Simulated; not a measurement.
HgO (P3₂21, No. 154, 6 atoms in the cell; start mp-1077107; a measured phase of this formula has another space group) was calculated with r²SCAN+rVV10 (PAW).

Numerical settings: plane-wave cutoff 560 eV, 12×12×4 k mesh (along the axes of the cell as run), Fermi–Dirac smearing 0.01 eV, scalar-relativistic PAW data made under PBE.

Cell (relaxed at this level):

```cif
data_Hg3O3
_chemical_formula_sum 'Hg3 O3'
_space_group_name_H-M_alt 'P3221'
_space_group_IT_number 154
_space_group_name_Hall 'P 32 2"'
_cell_length_a 3.56730
_cell_length_b 3.56730
_cell_length_c 8.73210
_cell_angle_alpha 90.000
_cell_angle_beta 90.000
_cell_angle_gamma 120.000
loop_
_atom_site_label
_atom_site_type_symbol
_atom_site_symmetry_multiplicity
_atom_site_Wyckoff_symbol
_atom_site_fract_x
_atom_site_fract_y
_atom_site_fract_z
_atom_site_occupancy
Hg1 Hg 3 a 0.75741 0.75741 0.00000 1
O1 O 3 b 0.46294 0.46294 0.50000 1
```

Question: Estimate the band gap and smallest direct gap on the k points sampled that the calculation returns.

Answer: 
- band gap: 1.58 eV
- smallest direct gap on the k points sampled: 1.76 eV

Spin–orbit coupling is not included.

The computed numbers hold no vibrational or temperature effects.

It cost very roughly 60 core-seconds of CPU time.

A start named mp-… is a Materials Project structure, which need not be a measured phase.
